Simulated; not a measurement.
A structure of (Al,Ti)N alloy cell Al7TiN8 (rock salt start) off equilibrium:

```xyz
32
Lattice="-4.1038 4.1036 4.1036 4.1038 -4.0963 4.0963 4.1038 4.0963 -4.0963" Properties=species:S:1:pos:R:3 pbc="T T T"
Al     4.1417     2.0292    -2.0672
Al     4.1038    -0.0048    -0.0048
Al     4.0659    -2.0672     2.0292
Ti     2.0519     4.0581    -2.0063
Al     0.0000    -0.0048    -0.0048
Ti     2.0519     2.0900    -0.0382
Al     2.0519    -0.0028     2.0545
Al     4.1038     2.0566     2.0566
Al     2.0519    -2.0418     4.0936
Al    -0.0379     4.1190     0.0226
Al     0.0000     2.0566     2.0566
Al     2.0519     4.1036     2.0636
Al     0.0379     0.0226     4.1190
Al     2.0519     2.0518     4.0918
Al    -2.0519     4.0918     2.0518
Al    -2.0519     2.0636     4.1036
N      2.0519     0.0024     4.0987
N     -2.0519     2.1048     2.0556
N      2.0519     4.1924     0.0961
N      0.0000     2.0511     4.1043
N      2.0519     2.0557     2.1048
N      0.0000     0.0079     6.1475
N      0.0000     6.1474     0.0079
N      2.0519    -0.0530    -0.0039
N      0.0000     4.1043     2.0511
N      2.0519    -2.0469     2.0494
N      6.1557    -0.0039    -0.0530
N     -0.0736     2.0517     0.0001
N      2.0519     1.9557    -2.1406
N      0.0736     0.0001     2.0517
N      4.1774     2.0517     0.0001
N      4.0302     0.0001     2.0517
```

Calculation: PBE (plane waves to 420 eV, PAW). No spin–orbit coupling; the runs are not spin-polarised. Its k-point mesh 4×4×4, Fermi–Dirac width 0.05 eV.

Problem. What forces act on the atoms (eV/Å, in the order given), and what is the pressure?

Solution. 
```tsv
atom	Fx	Fy	Fz
Al1	0.013	0.007	0.007
Al2	0.000	-0.106	-0.106
Al3	-0.013	0.007	0.007
Ti4	0.000	-0.676	0.676
Al5	0.000	-0.106	-0.106
Ti6	0.000	0.676	-0.676
Al7	0.000	0.063	-0.063
Al8	0.000	0.106	0.106
Al9	0.000	-0.063	0.063
Al10	-0.013	-0.007	-0.007
Al11	0.000	0.106	0.106
Al12	0.000	-0.031	0.015
Al13	0.013	-0.007	-0.007
Al14	0.000	0.031	-0.015
Al15	0.000	-0.015	0.031
Al16	0.000	0.015	-0.031
N17	0.000	-0.117	-0.117
N18	0.000	-0.089	-0.154
N19	0.000	-0.219	-0.219
N20	0.000	0.084	-0.084
N21	0.000	-0.154	-0.089
N22	0.000	-0.084	0.084
N23	0.000	0.084	-0.084
N24	0.000	0.089	0.154
N25	0.000	-0.084	0.084
N26	0.000	0.117	0.117
N27	0.000	0.154	0.089
N28	0.713	0.016	-0.016
N29	0.000	0.219	0.219
N30	-0.713	-0.016	0.016
N31	-0.713	0.016	-0.016
N32	0.713	-0.016	0.016
```

Pressure: 0.72 GPa.
